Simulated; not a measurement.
How far PBE and r2SCAN part for KF, uniaxial stress, 1 GPa compression along z

Take KF in the rock salt structure (space group Fm-3m, No. 225; a = 5.4208 Å) as the base. Axes: x, y, z lie along the cube axes.

(Cell as relaxed with PBE.)

Levels (PAW): PBE (420 eV, no spin-orbit coupling); r2SCAN (500 eV, scalar-relativistic without spin-orbit coupling).

Each level relaxes its own structure.

```csv
base,PBE,r2SCAN
volume per atom,19.91 Å³,18.80 Å³
lattice parameter a,5.421 Å,5.318 Å
band gap,5.96 eV,6.91 eV
```

It is then changed as follows: uniaxial stress, 1 GPa compression along z, with the cell and atoms free to relax against it.

```
quantity                                           PBE  r2SCAN
-----------------------------  -----------------------  ------
shortest interatomic distance                  2.665 Å       …
strain response (xx, yy, zz)   (+0.34, +0.34, −1.67) %       …
```

Question: What does r2SCAN give?

Answer: 
- shortest interatomic distance, r2SCAN: 2.625 Å
- strain response (xx, yy, zz), r2SCAN: (+0.20, +0.20, −1.27) %

PBE's shortest interatomic distance lies 0.040 Å above r2SCAN's (1.5 %). Neither level is exact; r2SCAN is the comparison here, not a measurement.

Stability under load was not tested beyond the relaxation.
